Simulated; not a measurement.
Take CdF2 in the fluorite structure (space group Fm-3m, No. 225; a = 5.4815 Å) as the base. Axes: x, y, z lie along the cube axes.

The values are results of Kohn–Sham DFT with the PBE functional, run with PAW and 420 eV plane waves, without spin-orbit coupling, not measurements.

Strains are applied to the cell and any free atomic positions relax.

One change was made to it. Results:

The band gap goes up by 0.06 eV to 2.98 eV; the energy rises by 4.6 meV/atom.

Question: Which change produced these results?
A) uniaxial strain ε_zz = −3.00 %
B) uniaxial strain ε_zz = +0.50 %
C) uniaxial strain ε_zz = +3.00 %
D) uniaxial strain ε_zz = −2.50 %

Answer: D, uniaxial strain ε_zz = −2.50 %. For comparison, the energy relative to the base in the other runs: uniaxial strain ε_zz = +3.00 % gives +6.1 meV/atom; uniaxial strain ε_zz = +0.50 % gives +0.2 meV/atom; uniaxial strain ε_zz = −3.00 % gives +6.6 meV/atom.

Stability against distortions was not tested.
